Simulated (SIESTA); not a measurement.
A relaxation of cell and atoms of HgTe (F-43m, 2 atoms in the cell) with SIESTA.

Method of the run: GGA PBEsol, numerical atomic orbitals TZP, PseudoDojo PBEsol standard norm-conserving potentials (rewritten from UPF to PSML) run with SIESTA.

The change in words: atoms on their sites; MeshCutoff: 350 Ry → 700 Ry; MD.TypeOfRun: default → FIRE; MD.Steps: default → 40; MD.MaxForceTol: default → 0.02 eV/Ang; MD.VariableCell: default → true; MD.MaxStressTol: default → 0.05 GPa. Reference geometry:
```xyz
2
Lattice="0.0000 3.2138 3.2138 3.2138 0.0000 3.2138 3.2138 3.2138 0.0000" Properties=species:S:1:pos:R:3 pbc="T T T"
Hg     0.0289     0.0289     0.0289
Te     1.6069     1.6069     1.6069
```

Reference input (self-consistent single point, DFT, GGA PBEsol, numerical atomic orbitals TZP, PseudoDojo PBEsol standard norm-conserving potentials (rewritten from UPF to PSML)): XC.functional = GGA; XC.authors = PBEsol; potentials = PseudoDojo PBEsol standard; PAO.BasisSize = TZP; PAO.EnergyShift = 0.01 Ry; MeshCutoff = 350 Ry; kgrid.MonkhorstPack = 3 3 3; OccupationFunction = FD; ElectronicTemperature = 116.05 K; MaxSCFIterations = 150; SCF.Mixer.Method = Pulay; SCF.Mixer.Weight = 0.25. This run's input differs from it in these lines:

```diff
@@ -18,3 +18,3 @@
 %block AtomicCoordinatesAndAtomicSpecies
-     0.004491000    0.004491000    0.004491000  1
+     0.000000000    0.000000000    0.000000000  1
      0.250000000    0.250000000    0.250000000  2
@@ -26,3 +26,3 @@
 PAO.EnergyShift              0.01 Ry
-MeshCutoff                   350 Ry
+MeshCutoff                   700 Ry
 %block kgrid.MonkhorstPack
@@ -41,2 +41,7 @@
 Diag.ParallelOverK           true
+MD.TypeOfRun                 FIRE
+MD.Steps                     40
+MD.MaxForceTol               0.02 eV/Ang
+MD.VariableCell              true
+MD.MaxStressTol              0.05 GPa
 WriteForces                  true
```

Log, with long lists cut:

```
        iscf     Eharris(eV)        E_KS(eV)     FreeEng(eV)     dDmax    Ef(eV) dHmax(eV)
   scf:    1    -7285.591271    -7339.966605    -7339.969973  0.873931  0.701363 41.646171
   scf:    2    -7392.134030    -7374.345016    -7374.345016  0.830023 -1.502873  7.764885
   scf:    3    -7375.653279    -7375.133620    -7375.133620  0.225185 -1.880045  2.385607
   scf:    4    -7374.792155    -7375.067272    -7375.067275  0.204115 -2.372171  2.974353
   scf:    5    -7375.280239    -7375.199341    -7375.199341  0.122672 -2.230306  0.535781
   scf:    6    -7375.202001    -7375.203512    -7375.203513  0.036592 -2.189143  0.247500
   scf:    7    -7375.204518    -7375.204411    -7375.204411  0.012091 -2.211695  0.058214
   scf:    8    -7375.204489    -7375.204468    -7375.204468  0.003217 -2.208008  0.004999
mix: Pulay -- inversion failed, > SVD [rank/size] 4 / 7
   scf:    9    -7375.204468    -7375.204468    -7375.204468  0.000163 -2.208262  0.001050
mix: Pulay -- inversion failed, > SVD [rank/size] 5 / 7
   scf:   10    -7375.204468    -7375.204468    -7375.204468  0.000017 -2.208281  0.001106
mix: Pulay -- inversion failed, > SVD [rank/size] 4 / 7
   scf:   11    -7375.204468    -7375.204468    -7375.204468  0.000046 -2.208353  0.000030
SCF Convergence by DM+H criterion
max |DM_out - DM_in|         :     0.0000456880
max |H_out - H_in|      (eV) :     0.0000299866
SCF cycle converged after 11 iterations

Using DM_out to compute the final energy and forces

siesta: E_KS(eV) =            -7375.2045

siesta: E_KS - E_eggbox =     -7375.2045

siesta: Atomic forces (eV/Ang):
     1   -0.000000   -0.000000   -0.000000
     2   -0.000000   -0.000000   -0.000000
   Tot   -0.000000   -0.000000   -0.000000
   Max    0.000000
   Res    0.000000    sqrt( Sum f_i^2 / 3N )
   Max    0.000000    constrained

Stress tensor Voigt[x,y,z,yz,xz,xy] (kbar):        3.78        3.78        3.78       -0.04       -0.04       -0.04
(Free)E + p*V (eV/cell)    -7375.3611
Target enthalpy (eV/cell)    -7375.2045

siesta: Stress tensor (static) (eV/Ang**3):
   [... lines left out ...]
siesta: Pressure (static):         -3.78011590  kBar
siesta: Pressure (total):         -3.78011590  kBar
No target stress found, assuming hydrostatic MD.TargetPressure.
Target stress (kBar)
outcell: Cell volume (Ang**3)        :     66.1083
        iscf     Eharris(eV)        E_KS(eV)     FreeEng(eV)     dDmax    Ef(eV) dHmax(eV)
siesta: Pressure (static):         -0.48306629  kBar
siesta: Pressure (total):         -0.48306629  kBar
outcell: Cell volume (Ang**3)        :     66.1083
siesta: FreeEng =     -7375.204829
   [... lines left out ...]
siesta:     0.000302   -0.000043   -0.000043
siesta:    -0.000043    0.000302   -0.000043
siesta:    -0.000043   -0.000043    0.000302

siesta: Cell volume =         66.108276 Ang**3

siesta: Pressure (static):
siesta:                Solid            Molecule  Units
siesta:          -0.00000328         -0.00000337  Ry/Bohr**3
siesta:          -0.00030151         -0.00030944  eV/Ang**3
siesta:          -0.48306629         -0.49577554  kBar
```

The run converged. 

Summary of the result:
* **Free energy E − TS**: -7375.2048 eV
* **Top of the valence band (on the code's own zero)**: -2.34 eV
* **Gap on the k-point mesh**: 0.30 eV
* **Pressure**: -0.05 GPa
* **Largest force (vector length)**: 0.001 eV/Å
* **Final cell**: a = 4.539 Å, b = 4.539 Å, c = 4.539 Å, α = 60.00°, β = 60.00°, γ = 60.00°
* **Final volume per atom**: 33.05 Å³
* **Relaxation steps**: 6

The starting cell has typed, rounded lattice constants, without a prior relaxation at this level. Its lattice was rescaled by up to half a per cent. Spin-orbit coupling is off. Real zinc-blende HgTe is a semimetal with inverted bands and no gap, so the 0.30 eV belongs to this setup and isn't a property of the material. The 3 × 3 × 3 k-point mesh is coarse, and the cell and gap weren't converged against it. Values carry the incompleteness of an atom-centred basis.

Cost on one core of a shared machine: roughly 60 s.
